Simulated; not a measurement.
Consider the energy of the planar defects of cell A: its excess over the perfect crystal divided by two times its cross-section, so a mean of the two. Reaction: 12 TiN (rock salt) → cell A.

Cell A: a periodic cell of TiN (rock salt, Fm-3m) with two planar defects parallel to (111), composition Ti12N12, 15.6 Å² in cross-section and 15.0 Å long, its in-plane vectors held at the host's; metallic (partly filled levels) with PBE; spin state with PBE: run without spin, k-point mesh 10×6×2.
```xyz
24
Lattice="3.0031 0.0000 0.0000 0.0000 5.2015 0.0000 0.0000 0.0000 14.9746" Properties=species:S:1:pos:R:3 pbc="T T T"
Ti     3.0031     5.1391     0.5253
Ti     0.0000     3.4064     5.3734
N      1.5016     0.8055     1.7184
N      1.5016     4.2730     6.6930
Ti     1.5016     4.2728     2.9494
Ti     1.5016     0.8057     5.3734
N      3.0031     3.4062     1.7184
N      0.0000     5.1393     4.1803
Ti     1.5016     2.5383     0.5253
N      3.0031     1.6723     6.6930
Ti     3.0031     1.6720     2.9494
N      1.5016     2.5385     4.1803
Ti     1.5016     0.8055     8.0126
Ti     1.5016     2.5382    12.8607
N      3.0031     5.1391     9.2057
N      0.0000     1.6716    14.1803
Ti     0.0000     1.6718    10.4367
Ti     3.0031     5.1389    12.8607
N      1.5016     2.5384     9.2057
N      1.5016     0.8053    11.6676
Ti     0.0000     3.4063     8.0126
N      1.5016     4.2723    14.1803
Ti     1.5016     4.2726    10.4367
N      0.0000     3.4061    11.6676
```

Reference: TiN (rock salt, Fm-3m), 4 atoms in the cell, the relaxed perfect crystal repeated, atoms not moved again; metallic (partly filled levels) with PBE; spin state with PBE: run without spin, k-point mesh 10×6×12 on the run's own vectors.

Computed with an electronic-structure code (plane waves, PAW), the program's default PAW set, cutoff 420 eV, 500 eV for r2SCAN. The structures are at rest with PBE, within the held lattices; other levels are single points on them. Neutral cells; Fermi-Dirac smearing of at most 0.05 eV in the solids, energies taken to zero width. The lattices are those relaxed with PBE, so at other levels the solids can be strained, which adds to the spread. Larger cells are relaxed from a start prepared with the learned potential CHGNet till forces fall under 0.03 eV/Å, which some starts already meet. A dispersion term (D3(BJ), or D4 for r2SCAN) was computed beside these levels and is taken off wherever the name lacks it. The PAW files were made for PBE and serve at the other functionals too. Space groups of crystals are read within 0.01 Å. Nuclei at rest; no vibrational terms. The structures are the rest points that the relaxations reached, not proven lowest. Values are for these cell sizes. The meshes may leave some tens of mJ/m² unsettled. Cell A has symmetry P6₃/mmc within 0.02 Å and got no random move, so less symmetric positions, which may lie lower, weren't tried. Values are rounded to 10 mJ/m².

Q: Estimate the value that r2SCAN returns for this input.

A: 740 mJ/m², for 12 TiN (rock salt) → cell A.

Q: List the value at the remaining levels and say how far they part.

A: 
```tsv
Method	value (mJ/m²)	less r2SCAN
PBE	690	-50
```

The levels shown span only 50 mJ/m², too little to tell them apart.

The program is an electronic-structure code.
